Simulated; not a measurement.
The parent structure is ZnNi₃C in the anti-perovskite structure (space group Pm-3m, No. 221; a = 3.720 Å; non-magnetic; a cell from a computed database, its experimental status unchecked). Axes: x, y, z lie along the cube axes.

Computed with DFT with PBEsol, PAW potentials and a 420 eV plane-wave cutoff, scalar-relativistic without spin-orbit coupling.

It is then changed as follows: an isotropic linear strain of +2.60 %, atoms relaxed at fixed cell.

Question: Predict the stress tensor and what it implies for the stiffness.

Answer: Stress of the strained cell less that of the base (GPa, compression positive):
```
  -14.2     0.0     0.0
    0.0   -14.2     0.0
    0.0     0.0   -14.2
```

Then B = −ΔP/(ΔV/V₀) with ΔV/V₀ = 0.0800 gives secant stiffness values (nonlinear terms included at this strain): B ≈ 177 GPa.

As a check, the harmonic strain energy −½ V₀ Δσ:ε is 36 meV/atom; the computed energy rise is 39 meV/atom.

No phonon test of stability was made. Seeded moments were not kept for the base. The final runs are not spin-polarised. ZnNi3C has a high density of states at the Fermi level and may be magnetic at this level.
